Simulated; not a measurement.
# KNbO3: pressure series

The parent structure is KNbO3 (space group P4mm, No. 99; a = 3.9750 Å, c = 4.1102 Å).

Cell and atoms are relaxed at each pressure.

Calculations: Kohn–Sham DFT with the r2SCAN functional, run with PAW and 500 eV plane waves, scalar-relativistic without spin-orbit coupling, earlier PAW set.

```csv
case,density,width of the top valence band,shortest interatomic distance
base,4.60 g/cm³,1.44 eV,1.843 Å
pressure −2 GPa,4.51 g/cm³,1.50 eV,1.831 Å
pressure −1 GPa,4.56 g/cm³,1.44 eV,1.838 Å
pressure 1.8 GPa,4.67 g/cm³,1.38 eV,1.852 Å
pressure 4.2 GPa,4.74 g/cm³,1.35 eV,1.861 Å
pressure 9 GPa,4.87 g/cm³,1.30 eV,1.874 Å
pressure 18 GPa,5.06 g/cm³,…,1.885 Å
pressure 30 GPa,5.27 g/cm³,1.26 eV,1.873 Å
pressure 45 GPa,5.51 g/cm³,1.30 eV,1.837 Å
pressure 60 GPa,…,1.28 eV,1.803 Å
```

Question: Fill in the withheld entries from the trend.

Answer: 
- pressure 18 GPa, width of the top valence band: 1.23 eV
- pressure 60 GPa, density: 5.74 g/cm³

The levels and masses belong to the bands next to the band gap. Load acts through the strain it causes; cell and atoms are relaxed under it. No phonon test of stability was made. No other phases were tried under pressure. This is not the structure that KNbO3 has at room temperature and ambient pressure.
